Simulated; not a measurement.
**ZrN, alloy series**

Start from ZrN in the rock salt structure (space group Fm-3m, No. 225; a = 4.595 Å).

The other end (x = 1) is YN in the rock salt structure (space group Fm-3m, No. 225): 14.76 Å³/atom, gap 0.21 eV.

Y replaces a fraction x of Zr; each row is one arrangement (x, atoms in the cell, starting space group or random), fully relaxed.

The values are results of PBE, PAW, 420 eV (no SOC), earlier PAW set, not measurements.

```
Y fraction x            volume per atom (Å³/atom)
----------------------  -------------------------
0                                          12.129
0.25 (I4/mmm, 8 atoms)                     12.664
0.25 (C2/m, 8 atoms)                       12.656
0.5 (C2/m, 8 atoms)                        13.245
0.75 (Pm-3m, 8 atoms)                           ?
1                                          14.761
```

Question: Fit V(x) = (1 − x) V(0) + x V(1) − b x(1 − x) with the ends held (b = 0 is Vegard's rule) to the rows shown and predict the withheld row.

Answer: Least squares on the printed values gives b = 0.74 Å³/atom, against 14.103 Å³/atom from the straight line alone (largest residual 0.016 Å³/atom); this predicts 13.965 Å³/atom, and the run gives 13.947 Å³/atom, 0.018 lower.

These are small ordered cells, not random alloys; other orderings at the same x differ. Whether these cells are dynamically stable was not tested. The final runs are not spin-polarised. An odd electron count without spin: YZr3N4, ZrN and Y3ZrN4. A zero or small gap of YN can be the functional's error rather than a property of the material.
